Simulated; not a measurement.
A structure of fcc Al (1 1 0) on cubic SrTiO3 (1 1 0) (film strained to the substrate, started from cuts of the bulks and a machine-learned relaxation; slabs Sr4Ti4O14 and Al16, which can lie off the formulas) off equilibrium:

```
CELL_PARAMETERS angstrom
      5.56747     0.00000    -0.02321
      0.00000     3.93679    -0.01101
      0.82388    -1.71004    24.96024
ATOMIC_POSITIONS crystal
  Sr 0.20046 0.97055 0.08444
  Ti 0.69354 0.49287 0.08956
  O  0.44839 0.43486 0.03829
  O  0.96367 0.44190 0.04117
  O  0.69274 0.96430 0.09764
  Sr 0.67466 0.02758 0.20101
  Ti 0.17529 0.52441 0.20058
  O  0.92120 0.49334 0.15391
  O  0.42192 0.48936 0.14831
  O  0.17897 0.01815 0.20858
  Sr 0.16885 0.07398 0.31379
  Ti 0.66737 0.57278 0.31405
  O  0.43506 0.54252 0.26164
  O  0.93571 0.54319 0.26670
  O  0.66869 0.06670 0.31991
  Sr 0.64792 0.11900 0.42463
  Ti 0.15143 0.62624 0.42586
  O  0.90054 0.59086 0.37903
  O  0.41066 0.58738 0.37541
  O  0.15999 0.10701 0.42836
  O  0.41021 0.63166 0.49333
  O  0.91749 0.62613 0.49400
  Al 0.02552 0.16282 0.61001
  Al 0.52631 0.17665 0.60830
  Al 0.16054 0.63382 0.54335
  Al 0.65771 0.65211 0.54087
  Al 0.50135 0.21733 0.72771
  Al 0.00052 0.22247 0.72731
  Al 0.75978 0.69460 0.66860
  Al 0.26186 0.69330 0.66903
  Al 0.98415 0.27388 0.84646
  Al 0.48005 0.28095 0.84634
  Al 0.23977 0.75037 0.78751
  Al 0.74016 0.74534 0.78822
  Al 0.47262 0.34174 0.96663
  Al 0.95154 0.36063 0.96901
  Al 0.72816 0.82016 0.90845
  Al 0.22589 0.81271 0.91275
```

Method: PBE (plane waves to 420 eV, PAW). Scalar-relativistic, without spin–orbit coupling; the runs are not spin-polarised. Its k-point mesh 6×8×1, Fermi–Dirac width 0.05 eV.

Q: What forces act on the atoms (eV/Å, in the order given), and what is the pressure?

A: 
| atom | Fx | Fy | Fz |
|---|---|---|---|
| Sr1 | -0.022 | -0.042 | 0.042 |
| Ti2 | -0.017 | 0.010 | 0.068 |
| O3 | 0.401 | -0.107 | -0.255 |
| O4 | -0.415 | -0.131 | -0.333 |
| O5 | -0.009 | -0.077 | -0.010 |
| Sr6 | -0.001 | -0.046 | 0.142 |
| Ti7 | 0.009 | 0.025 | 0.134 |
| O8 | 0.045 | -0.006 | -0.069 |
| O9 | -0.016 | -0.003 | 0.016 |
| O10 | -0.006 | -0.043 | -0.142 |
| Sr11 | -0.017 | -0.033 | -0.097 |
| Ti12 | 0.022 | 0.017 | -0.606 |
| O13 | 0.097 | -0.019 | 0.134 |
| O14 | -0.093 | 0.002 | 0.086 |
| O15 | -0.004 | -0.027 | 0.172 |
| Sr16 | -0.016 | -0.012 | 0.006 |
| Ti17 | 0.032 | 0.163 | -0.470 |
| O18 | 0.117 | -0.027 | 0.247 |
| O19 | -0.138 | -0.026 | 0.269 |
| O20 | -0.003 | -0.086 | 0.058 |
| O21 | -0.052 | -0.043 | -0.058 |
| O22 | -0.174 | -0.016 | 0.187 |
| Al23 | -0.176 | 0.063 | 0.193 |
| Al24 | -0.178 | -0.028 | 0.151 |
| Al25 | 0.193 | -0.015 | 0.015 |
| Al26 | 0.224 | 0.017 | -0.049 |
| Al27 | 0.032 | 0.035 | 0.105 |
| Al28 | 0.041 | -0.041 | 0.115 |
| Al29 | 0.056 | 0.030 | -0.029 |
| Al30 | 0.028 | 0.046 | -0.052 |
| Al31 | 0.014 | 0.102 | 0.000 |
| Al32 | 0.032 | -0.012 | 0.004 |
| Al33 | 0.015 | -0.037 | -0.011 |
| Al34 | 0.032 | 0.062 | -0.085 |
| Al35 | -0.401 | 0.196 | 0.083 |
| Al36 | 0.552 | 0.002 | 0.041 |
| Al37 | -0.090 | -0.041 | 0.088 |
| Al38 | -0.113 | 0.150 | -0.089 |

Pressure: 0.07 GPa.
